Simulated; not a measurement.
## InAs with two functionals, uniaxial strain ε_zz = +5.50 %

The reference is InAs in the zinc blende structure (space group F-43m, No. 216; a = 6.186 Å). Axes: x, y, z lie along the cube axes.

(Cell as relaxed with PBE.)

Levels (PAW): PBE (420 eV, without spin-orbit coupling); r2SCAN (500 eV, spin-orbit coupling left out).

Each level relaxes its own structure.

```json
[
 {"base": "volume per atom", "PBE": "29.59 Å³", "r2SCAN": "28.50 Å³"},
 {"base": "lattice parameter a", "PBE": "6.186 Å", "r2SCAN": "6.109 Å"},
 {"base": "band gap", "PBE": "zero", "r2SCAN": "0.08 eV"}
]
```

The change: the cell is stretched by 5.50 % along z with no lateral relaxation, atoms relaxed at fixed cell.

| quantity | PBE | r2SCAN |
|---|---|---|
| energy relative to the base (free energy F) | +19 meV/atom | +21 meV/atom |
| shortest interatomic distance | 2.729 Å | 2.695 Å |
| pressure (mean of the normal stresses, compression positive) | -2.3 GPa | -2.7 GPa |
| band gap | zero | zero |

PBE's energy relative to the base lies 2.3 meV/atom below r2SCAN's; PBE's shortest interatomic distance lies 0.034 Å above r2SCAN's (1.3 %); PBE's pressure lies 0.4 GPa above r2SCAN's; the two agree on the band gap. Neither level is exact; r2SCAN is the comparison here, not a measurement.

The mesh was chosen for an insulator and is coarse for the gapless case. Whether these cells are dynamically stable was not tested. All final runs are without spin polarisation. The zero or small gap of InAs can change with the level of theory.
